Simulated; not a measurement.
The reference is MgS in the rock salt structure (space group Fm-3m, No. 225).

```
CELL_PARAMETERS angstrom
      0.00000     2.61484     2.61484
      2.61484     0.00000     2.61484
      2.61484     2.61484     0.00000
ATOMIC_POSITIONS crystal
  Mg 0.00000 0.00000 0.00000
  S  0.50000 0.50000 0.50000
```

Cartesian axes are those of the cell as printed.

Calculations: PBE, no spin-orbit coupling.

The change: tensor shear ε_xy = +2.00 % (engineering shear γ = 0.0400), atoms relaxed at fixed cell.

Q: Predict the stress tensor and what it implies for the stiffness.

A: Stress of the strained cell less that of the base (GPa, compression positive):
```
   0.08   -2.16    0.00
  -2.16    0.08    0.00
   0.00    0.00   -0.06
```

Then −Δσ/γ with γ = 2ε = 0.0400 gives secant stiffness values (nonlinear terms included at this strain): C66 ≈ 54 GPa.

As a check, the harmonic strain energy −½ V₀ Δσ:ε is 4.8 meV/atom; the computed energy rise is 4.8 meV/atom.

No phonon test of stability was made.
